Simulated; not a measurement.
**How far PBE and PBEsol part for CaTiO3, pressure −1 GPa**

Start from CaTiO$_{3}$ in the cubic perovskite structure (space group Pm-3m, No. 221; a = 3.8824 Å; a model cell).

(Cell as relaxed with PBE.)

Levels (PAW, earlier PAW set): PBE (420 eV, spin-orbit coupling left out); PBEsol (420 eV, without spin-orbit coupling).

Each level relaxes its own structure.

| base | PBE | PBEsol |
|---|---|---|
| volume per atom | 11.70 Å³ | 11.34 Å³ |
| lattice parameter a | 3.882 Å | 3.841 Å |
| band gap | 1.90 eV | 1.89 eV |

Perturbation: a negative pressure, −1 GPa.

```tsv
quantity	PBE	PBEsol
band gap	1.89 eV	(withheld)
volume per atom	11.77 Å³	(withheld)
shift of the gap caused by the change	-0.01 eV	(withheld)
```

### Question
Predict the PBEsol column.

### Answer

- band gap, PBEsol: 1.88 eV
- volume per atom, PBEsol: 11.40 Å³
- shift of the gap caused by the change, PBEsol: -0.01 eV

PBE's volume per atom lies 0.37 Å³ above PBEsol's (3.3 %); the two agree on the shift of the gap caused by the change. Neither level is exact; PBEsol is the comparison here, not a measurement.

Load acts through the strain it causes; cell and atoms are relaxed under it. Stability against distortions was not tested. The final runs are not spin-polarised. Many cubic perovskites are stable only at high temperature; tilts and polar distortions were not tested.
